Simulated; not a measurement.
Worked calculations on one periodic cell of amorphous Al$_{32}$O$_{24}$N$_{16}$: Al32O24N16, 72 atoms, volume 768.5 Å³, made by a melt-quench on the CHGNet potential and relaxed with DFT. O and N atoms were pushed apart under 1.9 Å during the dynamics, to hinder bonds among them. It is a model cell: composition and starting density were chosen by hand, and all elements were melted together. Cycles of charging were run to anneal it. These are PBE, scalar-relativistic without spin-orbit coupling (plane waves to 420 eV, PAW) values and carry that method's errors. Sampling: a 2×2×2 Γ-centred mesh; Fermi-Dirac width 0.02 eV; no spin polarisation. Its volume was relaxed, its shape was held as a cube, and it stands at a mean pressure of 0.0 GPa with stress components up to 2.2 GPa; the relaxation ran on the zone centre alone. Its density went from a set 3.14 to 3.18 g/cm³. The cell is small and was quenched far faster than a real film, so it is one sample of the glass.

Task: Count formal charges (Al +3, O -2, N -3). What does the count lead one to expect at the Fermi level, and what does the calculation give?

Result: 32 × (+3) + 24 × (-2) + 16 × (-3) = 0. The charges balance, so the anion-derived valence states can be full and a gap can open. On this mesh the highest filled and lowest empty level lie 2.39 eV apart, the PBE gap of this cell.

Four energies for an added electron at PBE on the zone centre alone (charged cells in a uniform background, spin-polarised): neutral at the neutral geometry -37048.241 eV; charged at the neutral geometry -37039.084 eV; charged and relaxed -37039.393 eV; neutral at the charged geometry -37047.495 eV.

Task: Find the two relaxation energies and their sum, the reorganisation energy.

Result: On charging: -37039.084 − (-37039.393) = 0.309 eV. On discharging: -37047.495 − (-37048.241) = 0.746 eV. The sum is 1.055 eV. The carrier's level spreads over 12 of the 72 atoms' worth, so it counts as partly localised, most on one Al atom with neighbours O 1.78 Å, N 1.83 Å, N 2.01 Å, N 2.07 Å (neutral geometry). The values are uncorrected: the image energy of a point charge in this cell, 2.84 × 14.40 / (2 × 9.2) = 2.2 eV before screening, is screened by electrons alone at the fixed geometry and by ions too after relaxing, and the carrier can be spread before it relaxes, so each term can be off by up to that value times 1/ε∞, some tenths of an eV. PBE's self-interaction favours spread-out carriers, so a hybrid can localise more.
